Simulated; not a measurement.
Corundum In₂O₃ (high-pressure phase) was calculated with PBE (plane waves, PAW).

Numerical settings: plane-wave cutoff 520 eV, scalar-relativistic PAW data made under PBE.

Computed at the level's own relaxed cell.

Q: Predict the lattice parameter a and c axis length.

A: 
- lattice parameter a = 5.575 Å
- c axis length = 14.757 Å

Spin–orbit coupling is not included.

Computing time: roughly 60 core-seconds.
